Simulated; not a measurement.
Unnamed-code run on Ge3N4 (Fd-3m, 14 atoms in the cell): self-consistent single point.

Method: HSE06, PAW files made with PBE (plane waves; the unnamed code).

```yaml
crystal:
  lattice:
    - [0.00000, 4.18866, 4.18866]
    - [4.18866, 0.00000, 4.18866]
    - [4.18866, 4.18866, 0.00000]
  atoms:
    - { symbol: Ge, position: [0.62500, 0.62500, 0.62500] }
    - { symbol: Ge, position: [0.12500, 0.62500, 0.62500] }
    - { symbol: Ge, position: [0.62500, 0.62500, 0.12500] }
    - { symbol: Ge, position: [0.62500, 0.12500, 0.62500] }
    - { symbol: Ge, position: [0.00000, 0.00000, 0.00000] }
    - { symbol: Ge, position: [0.25000, 0.25000, 0.25000] }
    - { symbol: N, position: [0.38316, 0.85052, 0.38316] }
    - { symbol: N, position: [0.86684, 0.86684, 0.86684] }
    - { symbol: N, position: [0.85052, 0.38316, 0.38316] }
    - { symbol: N, position: [0.86684, 0.86684, 0.39948] }
    - { symbol: N, position: [0.38316, 0.38316, 0.85052] }
    - { symbol: N, position: [0.39948, 0.86684, 0.86684] }
    - { symbol: N, position: [0.38316, 0.38316, 0.38316] }
    - { symbol: N, position: [0.86684, 0.39948, 0.86684] }
```

Reference input (self-consistent single point, DFT, HSE06, plane waves, PAW files made with PBE): basis.ecutwfc = 30.9 Ry; kpoints.mp_grid.grid = 3 3 3; hamiltonian.xc = hse06; hamiltonian.pseudopotentials = {kind: paw} (the program's default PAW files); scf.occupations.method = fixed. This run's input differs from it in these lines:

Unnamed-code input:
```diff
@@ -22,3 +22,3 @@
 basis:
-  ecutwfc: 30.9 Ry
+  ecutwfc: 21.7 Ry
 kpoints:
```

The program printed (abridged):

```
   [... inner SCF lines left out ...]
SCF 1 stopped early in 6 iterations: F = -28838.291642 eV  dr2 = 7.43e-5
Functional: x = pbe(κ = 0.804, μ = 0.2195149727645171) + 0.25 (exact − pbe) at short range (hse, ω = 0.20786987370883472 Å⁻¹), c = pbe(β = 0.06672455060314922); HSE06 as pw.x's `hse` composes it (authors' and Libxc's form: `xc: wpbeh`)
Exchange kernel: α = 0.2500, screened, ω = 0.2079 Å⁻¹, Wigner–Seitz truncation, v(0) = 1038.0593 eV·Å³, q-mesh 3×3×3, nearest image of the exchange supercell L = 17.77 Å, pair-density grid 24×24×24, without the augmentation charges, whose exchange [...]
   [... lines left out ...]
hybrid outer 2: dexx = +2.601e-6 eV, tail = 1.23e-7 eV, Δε = 5.12e-3 eV (about 1.52e-4 eV left of the loop's levels), ΔF = 3.15e-3 eV/Å (tail 7.33e-4)
Exchange kernel: α = 0.2500, screened, ω = 0.2079 Å⁻¹, Wigner–Seitz truncation, v(0) = 1038.0593 eV·Å³, q-mesh 3×3×3, nearest image of the exchange supercell L = 17.77 Å, pair-density grid 24×24×24, without the augmentation charges, whose exchange [...]
SCF 4 converged in 2 iterations: F = -28842.946916 eV  dr2 = 4.08e-10
hybrid outer 3: dexx = +2.131e-9 eV, tail = 9.76e-10 eV, Δε = 1.27e-4 eV (about 1.78e-5 eV left of the loop's levels), ΔF = 6.47e-5 eV/Å (tail 4.21e-5)
the search or the solves at the SCF's close seem to have found levels that the self-consistency loop had missed (the run counts 1) …
hybrid SCF converged: 3 outer / 14 inner (+6 warm-up), last move |dexx| = 2.13e-9 eV, tail = 9.76e-10 eV
Stability not checked (fock_operator)
Free energy (F): -28842.946916 eV
Frozen-core exchange: fock
Internal energy: -28842.946916 eV  (E = F + TS)
E sigma→0 (E₀):  -28842.946916 eV
Fermi energy:    10.348890 eV
--- Forces (eV/Å), atoms counted from 1 ---
   [... lines left out ...]
  atom  14  N      0.23329406    -0.23329406     0.23329406
--- Stress (GPa, compression-positive) ---
      -14.683881      -0.000000      -0.000000
       -0.000000     -14.683881       0.000000
       -0.000000      -0.000000     -14.683881
  P = ⅓ Tr σ = -14.6839 GPa (-146.839 kbar)
  The stress holds the Pulay correction. Without it, at fixed plane waves, as pw.x and ABINIT print it: P = -29.6371 GPa
```

The run converged, with 20 iterations in all over 4 SCF loops. Against the reference run the free energy rises by 148 meV/atom, the pressure goes from -15.35 to -14.68 GPa, the largest force goes from 0.237 to 0.404 eV/Å and the gap on the mesh goes from 2.891 to 2.831 eV.

The starting cell comes from a database of computed structures (which also holds hypothetical and non-ambient phases and stackings), without a prior relaxation at this level. Its lattice was rescaled by a random factor within 2.5 % of one. The unnamed code's pressure includes its estimate of the finite-basis (Pulay) stress. Without the estimate this run gives -29.64 GPa. The cutoff lies below the one recommended for these files.

Cost on one core of a shared machine: roughly 30 s.
